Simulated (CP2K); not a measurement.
CP2K run on CaF₂ (Fm-3m, 3 atoms in the cell): self-consistent single point.

Computed with PBE, GPW, DZVP-MOLOPT-SR-GTH basis, GTH-PBE potentials (GTH_POTENTIALS) (CP2K).

The change in words: lattice scaled by 0.98. Reference geometry:
```
CELL_PARAMETERS angstrom
      3.91214     0.00000     0.00000
      1.95607     3.38801     0.00000
      1.95607     1.12934     3.19425
ATOMIC_POSITIONS crystal
  Ca 0.00000 0.00000 0.00000
  F  0.75000 0.75000 0.75000
  F  0.25000 0.25000 0.25000
```

Reference input (self-consistent single point, DFT PBE, GPW, DZVP-MOLOPT-SR-GTH basis, GTH-PBE potentials (GTH_POTENTIALS)): CUTOFF = 550 Ry; REL_CUTOFF = 50 Ry; KPOINTS/SCHEME = MONKHORST-PACK 7 7 7; XC_FUNCTIONAL = PBE; Ca/BASIS_SET = DZVP-MOLOPT-SR-GTH-q10; Ca/POTENTIAL = GTH-PBE-q10; F/BASIS_SET = DZVP-MOLOPT-SR-GTH-q7; F/POTENTIAL = GTH-PBE-q7; METHOD = GPW; EPS_DEFAULT = 1e-10; NGRIDS = 5; SCF_GUESS = ATOMIC. This run's input differs from it in these lines:

```diff
@@ -59,5 +59,5 @@
     &CELL
-      A 3.91213800 0.00000000 0.00000000
-      B 1.95606900 3.38801100 0.00000000
-      C 1.95606900 1.12933700 3.19424700
+      A 3.83389500 0.00000000 0.00000000
+      B 1.91694700 3.32025000 0.00000000
+      C 1.91694700 1.10675000 3.13036200
       PERIODIC XYZ
```

Output (repeated stretches shortened):

```
 SCF WAVEFUNCTION OPTIMIZATION

  Step     Update method      Time    Convergence         Total energy    Change
     1 NoMix/Diag. 0.40E+00      -     1.97940470       -85.5599824571 -8.56E+01
     2 Broy./Diag. 0.40E+00      -     0.05568471       -82.6693266195  2.89E+00
     3 Broy./Diag. 0.40E+00      -     0.03465102       -84.6690690609 -2.00E+00
     4 Broy./Diag. 0.40E+00      -     0.00372529       -85.3300735931 -6.61E-01
     5 Broy./Diag. 0.40E+00      -     0.00670859       -85.3140164129  1.61E-02
     6 Broy./Diag. 0.40E+00      -     0.00600518       -85.5024812031 -1.88E-01
   [... 4 lines left out ...]
    11 Broy./Diag. 0.40E+00      -     0.00002021       -85.4793600029  3.01E-04
    12 Broy./Diag. 0.40E+00      -     0.00000616       -85.4794363321 -7.63E-05
    13 Broy./Diag. 0.40E+00      -     0.00000176       -85.4793152541  1.21E-04
    14 Broy./Diag. 0.40E+00      -     0.00000018       -85.4793087783  6.48E-06
  *** SCF run converged in    14 steps ***

  Overlap energy of the core charge distribution:               0.00000000000000
  Self energy of the core charge distribution:               -200.95686333546368
  Core Hamiltonian energy:                                     53.50115311631640
  Hartree energy:                                              76.63744792974720
  Exchange-correlation energy:                                -14.66104648887259

  Total energy:                                               -85.47930877827267

 ENERGY| Total FORCE_EVAL ( QS ) energy [hartree]            -85.479310228256850

 FORCES| Atomic forces [hartree/bohr]
 FORCES|   Atom     x               y               z               |f|
 FORCES|      1 -2.49099258E-13  3.15931897E-08 -7.63120425E-09   3.25017678E-08
   [... lines left out ...]

 STRESS| Analytical stress tensor [bar]
 STRESS|                        x                   y                   z
 STRESS|      x        6.12125502432E+04   9.61321959853E+01   6.79757615840E+01
 STRESS|      y        9.61321959853E+01   6.11012489201E+04   3.97457361082E+01
 STRESS|      z        6.79757615840E+01   3.97457361082E+01   6.10743368939E+04
 STRESS| 1/3 Trace                                             6.11293786857E+04
```

The run converged in 14 iterations. Against the reference run the free energy goes up by 16.7 meV/atom, the pressure goes from 0.61 to 6.11 GPa and the gap on the mesh goes from 7.108 to 7.491 eV.

The starting cell comes from a database of computed structures (which also holds hypothetical and non-ambient phases and stackings), without a prior relaxation at this level. Its lattice was rescaled by a random factor within 2.5 % of one. For this run, on top of that: lattice scaled by 0.98. Values carry the incompleteness of an atom-centred basis. With a pressure of about 6 GPa the cell is away from its equilibrium volume at this level.

Cost on one core of a shared machine: roughly 30 s.
